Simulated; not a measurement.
## ZnO: band gap against strain

ZnO (wurtzite, P6_3mc, 11.778 Å³/atom at rest, c along z) under an equal strain ε in the (0001) plane with the normal axis free, as in a coherent film. PBEsol in a plane-wave DFT program (PAW, default set), 420 eV, 12×12×7 Γ-centred mesh, Fermi-Dirac smearing 0.05 eV; ions are relaxed within the symmetry of each cell. Gaps are the smallest over the k-mesh and a band path, without spin-orbit coupling; in all rows the valence edge lies at Γ and the conduction edge at Γ.

Here s stands for strain and Eg for gap.

| strain (%) | gap (eV) |
|---|---|
| 0.00 | 0.704 |
| 0.60 | 0.711 |
| 1.20 | 0.718 |
| 1.80 | 0.722 |
| 3.00 | ? |

**Question.** Using a straight line, estimate the missing Eg at s = 3.00 from the other rows, showing the fit.

**Answer.** Means: s 0.90000, Eg 0.7137. About the means, the sum of products is 0.018300 and the sum of squares of s is 1.8000; the slope is their ratio. Least squares gives Eg = 0.7046 + 0.01017·s. Residuals (row less fit): -0.0006, 0.0003, 0.0012, -0.0009; standard error 0.0012 (degrees of freedom: 2). Over these rows the gap moves by 1.0 ± 0.09 eV per unit strain. At the withheld row, Eg = 0.7046 + 0.01017 × 3.0 = 0.7351 eV. The calculation gives 0.728 eV, 0.0071 eV below the prediction (29.6 % of the range of Eg in the table). The row lies outside the fitted rows, so this is an extrapolation. From the scatter of the fitted rows alone, a prediction at this place has a standard error of 0.0022 eV, so the miss is 3.2 times that.

One order more, fitted to all 6 runs of the series, follows each within 0.001, so the miss is the next term of a smooth law. Rows are the converged runs of the series near zero and its far end; series whose fitted rows scatter by over a few per cent of the range, as at a crossing or softening among them, aren't shown in this form. Most that stay on the fit to the last digits aren't either.
